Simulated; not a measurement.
## (Zr,Sn)O2: SnZr3O8

A 24-atom cell of (Zr,Sn)O2 started in the monoclinic (baddeleyite) structure, site fractions Zr 0.750, Sn 0.250, short-range order +0.05 among the nearest mixed sites of the first mixed sublattice (0 is random, a negative value favours unlike neighbours), space group Pc at the end.

Levels used, each named beside its values: PBE (plane waves to 420 eV, PAW); HSE06 (plane waves to 420 eV, PAW). Geometries and values that name no level are of the first. Spin–orbit coupling is left out. Its k-point mesh 2×4×4, Fermi–Dirac width 0.01 eV. HSE06 ran on meshes of its own (2×3×3); its edges and gaps are taken over the mesh and over extra points off it, mostly where PBE has its edges.

* **volume per atom**: 12.10 Å³
* **O–Zr bonds (within 1.22 times the sum of covalent radii)**: 2.182 Å on average, from 2.036 to 2.374 (42)
* **O–Sn bonds (within 1.22 times the sum of covalent radii)**: 2.111 Å on average, from 2.033 to 2.306 (12)
* **check of the structure type**: not passed: over a tenth of the atoms count other neighbours than the ideal type within 1.2 times their shortest bond (scaled by covalent radii), so no mixing enthalpy is given
* **PBE gap over the mesh and listed points off it**: 3.14 eV
* **HSE06 gap (2×3×3 mesh)**: 4.73 eV

```xyz
24
Lattice="10.2892 0.0000 -1.5504 0.0000 5.1635 0.0000 0.0926 0.0000 5.4543" Properties=species:S:1:pos:R:3 pbc="T T T"
Zr     1.5095     2.4008     3.7248
Zr     6.6175     2.4089     2.8473
Zr     3.7984     2.7716     1.0162
Sn     8.9904     2.7045     0.3451
Zr     3.8447     4.9737     3.7433
Sn     9.0367     5.0408     3.0722
Zr     1.4632     0.1810     0.9977
Zr     6.5712     0.1729     0.1202
O      0.4559     0.9733     4.7306
O      5.5097     1.0443     3.9220
O      4.8400     4.1714    -0.0325
O      9.9369     4.2085    -0.7042
O      4.8862     3.5739     2.6946
O      9.9832     3.5368     2.0230
O      0.4096     1.6084     2.0034
O      5.4634     1.5374     1.1949
O      2.4222     3.8639     4.9584
O      7.4170     4.0766     3.8558
O      2.8144     1.3180    -0.2179
O      7.9785     1.4690    -1.0222
O      2.8607     1.2637     2.5092
O      8.0247     1.1128     1.7049
O      2.3759     3.8814     2.2313
O      7.3707     3.6687     1.1286
```
